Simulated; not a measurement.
Worked example: self-consistent single point of the (111) slab of AlN (cut from a parent of space group no. 216; 16 atoms in the cell).

Level of theory: RPBE, PAW files made with PBE (plane waves).

```xyz
16
Lattice="6.1025 0.0000 0.0000 3.0513 5.2849 0.0000 0.0000 0.0000 20.4132" Properties=species:S:1:pos:R:3 pbc="T T T"
Al     4.5316     0.4665     8.0000
Al     3.0060     3.1090     8.0000
Al     6.0572     3.1090     8.0000
Al     1.4804     0.4665     8.0000
Al     4.5316     3.9898    10.5218
Al     6.0573     1.3474    10.5218
Al     3.0060     1.3474    10.5218
Al     7.5829     3.9898    10.5218
N      4.5316     0.4665     9.8914
N      3.0060     3.1090     9.8914
N      6.0572     3.1090     9.8914
N      1.4804     0.4665     9.8914
N      4.5316     3.9898    12.4132
N      6.0573     1.3474    12.4132
N      3.0060     1.3474    12.4132
N      7.5829     3.9898    12.4132
```

Reference input (self-consistent single point, DFT, PBE, plane waves, PAW files): basis.ecutwfc = 30.9 Ry; kpoints.mp_grid.grid = 4 4 1; hamiltonian.xc = pbe; hamiltonian.pseudopotentials = {kind: paw} (the program's default PAW files); scf.occupations.method = cold; scf.occupations.width = 0.0073 Ry; efield.axis = 3; efield.dipole_correction = true. This run's input differs from it in these lines:

Input:
```diff
@@ -27,3 +27,3 @@
 hamiltonian:
-  xc: pbe
+  xc: rpbe
   pseudopotentials: { paw: { folder: ./paw }, kind: paw }
```

Output, abridged:

```
SCF iter   1: F=—  HF=-7415.262877 eV  |F-HF|=—  |Δ(HF+E_count)|=         —  Δρ=8.16e-2  dr2=1.44e2  ethr=3.10e-3  p=-0.000 e·Å  D=-2.19e-7 V/Å  ΔV_dip=0.00 eV  dr2_dipole=3.92e1  V_vac-E_F(+/−)=8.08/8.08 eV  ⟨swp⟩=9.0  Hψ=1009  notcnv=0  defer=17
all-band conjugate gradients solve this SCF's bands
efield: sawtooth ramp at fractional position 0.9500 (placed from the atoms, in the widest stretch of the axis that holds none …
   [... lines left out ...]
SCF iter  10: F=—  HF=-7398.103686 eV  |F-HF|=—  |Δ(HF+E_count)|=   1.89e-6  S|Δr|=    0.00e0  Δρ=6.41e-6  dr2=5.06e-7  ethr=3.49e-9  p=-0.899 e·Å  D=-2.47e-1 V/Å  ΔV_dip=5.05 eV  dr2_dipole=3.62e-8  V_vac-E_F(+/−)=9.06/4.01 eV  ⟨swp⟩=2.8  Hψ=353  [...]
SCF iter  11: F=-7398.103686 eV  HF=-7398.103686 eV  |F-HF|=9.57e-8  |Δ(HF+E_count)|=   1.29e-7  S|Δr|=    0.00e0  Δρ=1.62e-6  dr2=4.56e-8  ethr=1.56e-10  p=-0.899 e·Å  D=-2.47e-1 V/Å  ΔV_dip=5.05 eV  dr2_dipole=2.46e-9  V_vac-E_F(+/−)=9.06/4.01 eV  [...]
SCF 1 converged in 11 iterations: F = -7398.103686 eV  dr2 = 4.56e-8
Stability not checked (fill_not_monotonic)
Free energy (F): -7398.103686 eV
Internal energy: -7398.086176 eV  (E = F + TS)
E sigma→0 (E₀):  -7398.097849 eV
Entropy (-TS):   -0.017510 eV (-1.094 meV/atom)
Fermi energy:    -2.626707 eV
Dipole field:    D = -0.247201 V/Å  (p = -0.899395 e·Å, saw-weighted, corrected)
Work function:   Φ+ = 9.0593 eV   Φ− = 4.0131 eV
Levels:          The Fermi level and band energies are counted from a zero that moves with the ramp; work functions are not
--- Forces (eV/Å), atoms counted from 1 ---
   [... lines left out ...]
  atom  10  N     -0.00000000     0.00000000    -1.12139173
  atom  11  N     -0.00000000     0.00000000    -1.12139173
  atom  12  N     -0.00000000     0.00000000    -1.12139173
  atom  13  N      0.00000000    -0.00000000     0.56745560
  atom  14  N      0.00000000    -0.00000000     0.56745560
  atom  15  N      0.00000000    -0.00000000     0.56745560
  atom  16  N      0.00000000    -0.00000000     0.56745560
```

The run converged in 11 iterations. Against the reference run the largest force goes from 1.134 to 1.121 eV/Å.

The starting cell comes from a database of computed structures (which also holds hypothetical and non-ambient phases and stackings), without a prior relaxation at this level. The slab is cut from that crystal, and its faces are unrelaxed. The cut breaks three bonds per surface atom, where the usual (111) cut breaks one: the outer Al and N atoms keep a single bond each, so the work functions and forces belong to this unfavourable termination. Its lattice was rescaled in the plane by a random factor within 2.5 % of one. Spin polarisation is off, though cut faces can carry moments; the slab shows no gap. Forces in this geometry exceed 1 eV/Å.
